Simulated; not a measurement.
## PBE against r2SCAN: ZnSnP2, Sn → Hg

Base system: ZnSnP2 in the chalcopyrite structure (space group I-42d, No. 122; a = 5.7023 Å, c = 11.4355 Å).

(Cell as relaxed with PBE.)

Levels (PAW): PBE (420 eV, scalar-relativistic without spin-orbit coupling); r2SCAN (500 eV, no spin-orbit coupling).

Each level relaxes its own structure.

```
base                      PBE    r2SCAN
-------------------  --------  --------
volume per atom      23.24 Å³  22.60 Å³
lattice parameter a   5.702 Å   5.650 Å
band gap              0.68 eV   1.25 eV
```

Perturbation: full substitution Sn → Hg, then cell and atoms are relaxed.

```json
[
 {"quantity": "lattice parameter a", "PBE": "5.627 Å", "r2SCAN": "5.630 Å"},
 {"quantity": "band gap", "PBE": "zero", "r2SCAN": "zero"},
 {"quantity": "c/a ratio", "PBE": "2.031", "r2SCAN": "1.967"}
]
```

PBE's lattice parameter a lies 0.0024 Å below r2SCAN's (0.0 %); PBE's c/a ratio lies 0.064 above r2SCAN's; the two agree on the band gap. Neither level is exact; r2SCAN is the comparison here, not a measurement.

Whether these cells are dynamically stable was not tested. As relaxed here, ZnHgP2 is a hypothetical phase, not in the database extracts checked. All final runs are without spin polarisation.
